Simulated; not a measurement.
For layered hexagonal BN (model structure, started from the GeS type, P6₃/mmc, No. 194, 8 atoms in the cell), LDA (PAW) gives:

* **bulk modulus B0**: 27.5 GPa
* **cohesive energy**: 7.99 eV/atom
* **band gap**: 4.03 eV

### Question
What does PBEsol (PAW) give for the same quantities?

### Answer

- bulk modulus: 9.41 GPa (drops by 66 %)
- cohesive energy: 7.38 eV/atom (drops by 0.61 eV/atom)
- band gap: 4.25 eV (rises by 0.22 eV)

Changes are worked out from the printed values.

Unless a cell is named, each level is at its own relaxed cell (LDA 8.71, PBEsol 9.56 Å³/atom).

Density-functional gaps are differences of (generalised) Kohn–Sham levels.

The bulk modulus is set mainly by the soft direction across the layers. Dispersion largely holds these together, and neither LDA nor PBEsol describes it properly, so neither bulk modulus is a reliable guide to the real crystal.

Caveats: the bulk modulus is −V dP/dV from two relaxed cells at ±2 % in volume (LDA, PBEsol). The program's density-functional and Hartree–Fock values are scalar-relativistic unless marked +SOC, with PAW data made under PBE.

A model structure was made by putting elements into a prototype or built by hand; here it ended with the formula and space group of a phase in our tables.
